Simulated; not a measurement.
Take CdS in the zinc blende structure (space group F-43m, No. 216; a = 5.878 Å) as the base. Axes: x, y, z lie along the cube axes.

Levels (PAW): r2SCAN (500 eV, spin-orbit coupling left out); HSE06 (420 eV, no spin-orbit coupling).

Its gap is 1.54 eV with r2SCAN and 2.11 eV with HSE06.

Perturbation: biaxial strain −4.09 %, plane normal [001], relaxed out of plane (Cartesian); in-plane vectors clamped, the third vector and the atoms free.

With r2SCAN the gap becomes 1.47 eV.

Problem. If the HSE06 correction stayed the same, what would the HSE06 gap be, and what does the HSE06 run give?

Solution. A rigid correction of +0.57 eV gives 2.04 eV. The HSE06 run gives 2.03 eV, so the two effects roughly add.

Single points use the geometry relaxed with r2SCAN. Whether these cells are dynamically stable was not tested.
